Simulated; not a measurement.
Worked example: self-consistent single point of Te2Mo (a single layer in vacuum, P2_1/m, 6 atoms in the cell) in the unnamed code.

Method: LDA (PW92), PAW files made with PBE (plane waves; the unnamed code).

```yaml
crystal:
  lattice:
    - [6.36161, 0.00000, 0.00000]
    - [0.00000, 3.48040, 0.00000]
    - [-0.08574, 0.00000, 36.17589]
  atoms:
    - { symbol: Te, position: [0.07915, 0.75000, 0.44347] }
    - { symbol: Te, position: [0.92085, 0.25000, 0.55653] }
    - { symbol: Te, position: [0.57075, 0.25000, 0.45930] }
    - { symbol: Te, position: [0.42925, 0.75000, 0.54070] }
    - { symbol: Mo, position: [0.81865, 0.75000, 0.50253] }
    - { symbol: Mo, position: [0.18135, 0.25000, 0.49747] }
```

Reference input (self-consistent single point, DFT, LDA (PW92), plane waves, PAW files made with PBE): basis.ecutwfc = 420 eV; kpoints.mp_grid.grid = 4 8 1; hamiltonian.xc = lda; hamiltonian.pseudopotentials = {kind: paw} (the program's default PAW files); scf.occupations.method = fermi_dirac; scf.occupations.width = 0.1 eV. This run's input differs from it in these lines:

Unnamed-code input:
```diff
@@ -21,3 +21,3 @@
 scf:
-  occupations: { method: fermi_dirac, width: 0.1 }
+  occupations: { method: tetrahedron }
 output:
```

The program printed (abridged):

```
SCF iter   1: F=—  HF=-36997.691346 eV  |F-HF|=—  |Δ(HF+E_count)|=         —  Δρ=2.24e-2  dr2=5.08e0  ethr=3.10e-3  ⟨swp⟩=9.9  Hψ=4136  notcnv=0  defer=20
all-band conjugate gradients solve this SCF's bands
preconditioner: auto → none
SCF iter   2: F=—  HF=-36996.610441 eV  |F-HF|=—  |Δ(HF+E_count)|=    1.08e0  Δρ=9.72e-3  dr2=3.36e0  ethr=3.10e-3  ⟨swp⟩=3.0  Hψ=1592  notcnv=0  defer=62
SCF iter   3: F=—  HF=-36997.749267 eV  |F-HF|=—  |Δ(HF+E_count)|=    1.14e0  Δρ=2.00e-2  dr2=1.46e1  ethr=3.10e-3  ⟨swp⟩=5.5  Hψ=2113  notcnv=0  defer=64  recentre
   [... lines left out ...]
SCF iter  11: F=-36996.070612 eV  HF=-36996.070612 eV  |F-HF|=3.09e-9  |Δ(HF+E_count)|=   1.06e-6  Δρ=7.89e-7  dr2=5.36e-9  ethr=8.44e-11  ⟨swp⟩=3.0  Hψ=3167  notcnv=0
SCF iter  12: F=-36996.070612 eV  HF=-36996.070612 eV  |F-HF|=5.38e-10  |Δ(HF+E_count)|=   1.93e-7  Δρ=3.66e-7  dr2=6.86e-10  ethr=5.82e-12  ⟨swp⟩=2.0  Hψ=2823  notcnv=0
the band table was not solved further: it holds the bands as the self-consistency loop left them (on a frozen-density pass, as that pass's own solve left …
SCF 1 converged in 12 iterations: F = -36996.070612 eV  dr2 = 6.86e-10
Stability not checked (fill_not_monotonic)
an eigenvalue changed by more than its tolerance at an iteration that met the thresholds in force, so the SCF went on 2 times …
Free energy (F): -36996.070612 eV
Internal energy: -36996.070612 eV  (E = F + TS)
E sigma→0 (E₀):  -36996.070612 eV
Fermi energy:    -1.594784 eV
--- Forces (eV/Å), atoms counted from 1 ---
  atom   1  Te    -0.00121406    -0.00000000     0.49322819
  atom   2  Te     0.00121406     0.00000000    -0.49322819
   [... lines left out ...]
  atom   6  Mo    -0.06380936     0.00000000    -0.01449975
--- Stress (GPa, compression-positive) ---
       -1.010506      -0.000000      -0.003588
       -0.000000      -0.984988       0.000000
       -0.003588       0.000000      -0.650591
  P = ⅓ Tr σ = -0.8820 GPa (-8.820 kbar)
  The stress holds the Pulay correction. Without it, at fixed plane waves, as pw.x and ABINIT print it: P = -0.8902 GPa
```

The run converged in 12 iterations. Against the reference run the free energy goes up by 3.6 meV/atom, the pressure moves little (-0.89 to -0.88 GPa) and the largest force goes from 0.480 to 0.493 eV/Å. The reference's free energy holds the entropy term of its smearing, which the tetrahedron method lacks, so the rise isn't a change in the energy at zero smearing. In a metal like this one, forces and stress under the tetrahedron method need not agree with its energy, so their small changes may come from the method. The pressure is taken over the whole cell, vacuum included.

The starting cell comes from a database of computed structures (which also holds hypothetical and non-ambient phases and stackings), without a prior relaxation at this level. Spin polarisation is off. The unnamed code's pressure includes its estimate of the finite-basis (Pulay) stress.

Cost on one core of a shared machine: roughly 30 s.
